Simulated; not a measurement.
Start from GeS (space group Pnma, No. 62; a = 10.097 Å, b = 3.644 Å, c = 4.019 Å; layered, stacked along the Cartesian x axis).

All numbers come from Kohn–Sham DFT with the PBEsol-D3(BJ) functional, run with PAW and 420 eV plane waves, spin-orbit coupling left out.

Base values:

* **Gap character**: indirect, Γ–Z (67 % along) → Γ

One thing is altered: electron doping at 2.0×10^21 cm⁻³ (0.296 per cell), with a uniform compensating background, the atoms relaxed at fixed cell, and a 300 K Fermi–Dirac width.

Problem. What does the calculation give for the gap character and Fermi level from band edge after the change?

Solution. The gap character remains indirect, Γ–Z (67 % along) → Γ; the Fermi level relative to the doped band's edge (positive inside the band; to 0.05 eV) is +0.60 eV.

Band-edge positions are the nearest sampled k-points: in the undoped crystal the lowest conduction band curves slightly downwards from Γ towards Z, so its true minimum lies a little off Γ. Charged cell with a jellium background: band edges are those of the host's band count, energies are not comparable with the neutral cell, and many-body gap narrowing is missing. Whether these cells are dynamically stable was not tested. The D3 term's C6 switches between coordination references near this geometry, which can add small steps to energies.
